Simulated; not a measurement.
Results of r²SCAN (PAW) for GeRh (P2₁3, No. 198, 8 atoms in the cell; start mp-20866; a measured phase of this formula has another space group).

Settings: plane-wave cutoff 560 eV, 12×12×12 k mesh, Fermi–Dirac smearing 0.05 eV, no spin polarisation, scalar-relativistic PAW data made under PBE.

Cell (relaxed at this level):

```yaml
crystal:
  lattice:
    - [4.90529, 0.00000, 0.00000]
    - [0.00000, 4.90529, 0.00000]
    - [0.00000, 0.00000, 4.90529]
  atoms:
    - { symbol: Ge, position: [0.16627, 0.33373, 0.66627] }
    - { symbol: Ge, position: [0.33373, 0.66627, 0.16627] }
    - { symbol: Ge, position: [0.66627, 0.16627, 0.33373] }
    - { symbol: Ge, position: [0.83373, 0.83373, 0.83373] }
    - { symbol: Rh, position: [0.88265, 0.61735, 0.38265] }
    - { symbol: Rh, position: [0.61735, 0.38265, 0.88265] }
    - { symbol: Rh, position: [0.38265, 0.88265, 0.61735] }
    - { symbol: Rh, position: [0.11735, 0.11735, 0.11735] }
```

Task: What does this level give for the bulk modulus?

Result: 
* **bulk modulus**: 95.0 GPa

Note: the run has no spin polarisation, so it can have missed a magnetic state; the bulk modulus is −V dP/dV from two relaxed cells at ±2 % in volume; the relaxation could not lower the start's symmetry, so the cell can be a saddle point above a distorted one.

Computed values are for the static lattice.

A start named mp-… is a Materials Project structure, which need not be a measured phase.

The program is a quantum-chemistry and plane-wave code.
